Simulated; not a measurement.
**PbSe, response to strain**

Start from PbSe in the rock salt structure (space group Fm-3m, No. 225; a = 6.218 Å). Axes: x, y, z lie along the cube axes.

Strains are applied to the cell and any free atomic positions relax; under biaxial strain the out-of-plane vector relaxes too; under stress the whole cell relaxes.

All numbers come from DFT with PBE, PAW potentials and a 420 eV plane-wave cutoff, without spin-orbit coupling, earlier PAW set.

Notes on the quantities. pressure: mean of the normal stresses, compression positive.

```json
[
 {"variant": "base", "space group": "Fm-3m (No. 225)", "band gap": "0.44 eV", "pressure": "-0.01 GPa", "electron mass": "0.15 mₑ along k, 0.12 mₑ across (at L)"},
 {"variant": "biaxial strain +0.74 %, plane normal [001], relaxed out of plane", "space group": "I4/mmm (No. 139)", "band gap": "0.48 eV", "pressure": "-0.59 GPa", "electron mass": "0.16 mₑ along k, 0.12 mₑ across (at L)"},
 {"variant": "biaxial strain −0.79 %, plane normal [111], relaxed out of plane", "space group": "R-3m (No. 166)", "band gap": "?", "pressure": "0.37 GPa", "electron mass": "–"},
 {"variant": "biaxial strain +3.29 %, plane normal [111], relaxed out of plane", "space group": "R-3m (No. 166)", "band gap": "0.17 eV", "pressure": "-1.40 GPa", "electron mass": "0.22 mₑ along k, 0.12 mₑ across (at L)"},
 {"variant": "isotropic strain −1.37 %", "space group": "Fm-3m (No. 225)", "band gap": "0.31 eV", "pressure": "2.10 GPa", "electron mass": "0.11 mₑ along k, 0.12 mₑ across (at L)"},
 {"variant": "uniaxial strain ε_xx = +1.00 %", "space group": "I4/mmm (No. 139)", "band gap": "0.47 eV", "pressure": "-0.45 GPa", "electron mass": "0.16 mₑ along k, 0.13 mₑ across (at L)"},
 {"variant": "uniaxial strain ε_xx = +1.42 %", "space group": "I4/mmm (No. 139)", "band gap": "0.48 eV", "pressure": "?", "electron mass": "0.16 mₑ along k, 0.13 mₑ across (at L)"},
 {"variant": "uniaxial strain ε_yy = −1.03 %", "space group": "I4/mmm (No. 139)", "band gap": "0.41 eV", "pressure": "0.50 GPa", "electron mass": "0.14 mₑ along k, 0.12 mₑ across (at L)"},
 {"variant": "uniaxial strain ε_zz = −4.93 %", "space group": "I4/mmm (No. 139)", "band gap": "0.20 eV", "pressure": "?", "electron mass": "–"},
 {"variant": "uniaxial stress, 1 GPa tension along x", "space group": "I4/mmm (No. 139)", "band gap": "0.46 eV", "pressure": "–", "electron mass": "0.16 mₑ along k, 0.12 mₑ across (at L)"}
]
```

Task: Some entries are withheld; estimate them.

Result: 
- biaxial strain −0.79 %, plane normal [111], relaxed out of plane, band gap: 0.33 eV
- uniaxial strain ε_xx = +1.42 %, pressure: -0.62 GPa
- uniaxial strain ε_zz = −4.93 %, pressure: 3.03 GPa

With Pb present, leaving out spin-orbit coupling can change the band edges. Masses are band curvatures over ±0.01 Å⁻¹ around the edge. Along k means along the line from Γ to the band edge. Beyond what the load breaks, stability against distortions was not tested. The zero or small gap of PbSe under biaxial strain +3.29 %, plane normal [111], relaxed out of plane and PbSe under uniaxial strain ε_zz = −4.93 % can change with the level of theory.
